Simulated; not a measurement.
# (K,Li)NbO3: KLi$_{3}$Nb$_{4}$O$_{12}$

A 20-atom cell of (K,Li)NbO3 started in the perovskite structure, site fractions K 0.250, Li 0.750, short-range order -0.33 among the nearest mixed sites of the first mixed sublattice (0 is random, a negative value favours unlike neighbours), space group P1 at the end, its cell sheared by up to 4° against the end member's.

All values below come from PBE (plane waves to 420 eV, PAW). No spin–orbit coupling; the runs are not spin-polarised; PBE gaps are too small against experiment. Its k-point mesh 4×4×3, Fermi–Dirac width 0.01 eV.

```
Item                                                                                                                                                                                                                                 Result
---------------------------------------------------------  --------------------------------------------------------------------------------------------------------------------------------------------------------------------------------
volume per atom                                                                                                                                                                                                                    13.16 Å³
Nb–O bonds (within 1.22 times the sum of covalent radii)                                                                                                                                       2.041 Å on average, from 1.787 to 2.453 (24)
K–O bonds (within 1.22 times the sum of covalent radii)                                                                                                                                        2.878 Å on average, from 2.739 to 3.141 (12)
Li–O bonds (within 1.22 times the sum of covalent radii)                                                                                                                                       2.063 Å on average, from 2.009 to 2.159 (12)
Li–Nb bonds (within 1.22 times the sum of covalent radii)                                                                                                                                      2.983 Å on average, from 2.955 to 3.024 (12)
check of the structure type                                not passed: over a tenth of the atoms count other neighbours than the ideal type within 1.2 times their shortest bond (scaled by covalent radii), so no mixing enthalpy is given
PBE gap over the mesh and listed points off it                                                                                                                                                                                      2.08 eV
```

```xyz
20
Lattice="4.2361 3.9381 -0.0024 -4.2422 3.9431 0.0018 -0.0074 -0.0003 7.8759" Properties=species:S:1:pos:R:3 pbc="T T T"
K      0.0004     0.0027    -0.0136
Li    -1.1523     0.0059     3.9261
Li    -1.0326     3.9448    -0.0105
Li    -1.1755     3.9425     3.9229
Nb     2.0612     1.9854     1.9564
Nb     2.0578     1.9834     5.8869
Nb    -2.1783     1.9576     1.9572
Nb    -2.1817     1.9591     5.8903
O      2.3861     1.8565    -0.0163
O      2.4439     1.9492     3.9214
O     -1.8470     2.0867    -0.0143
O     -1.8009     1.9935     3.9235
O     -1.8382     3.9427     1.9896
O     -1.8330     3.9425     5.8576
O      2.4156     3.9405     2.0295
O      2.4039     3.9403     5.8142
O      0.2741     1.9816     1.9363
O      0.2708     1.9718     5.9054
O      0.2707     5.8985     1.9295
O      0.2673     5.9078     5.9117
```
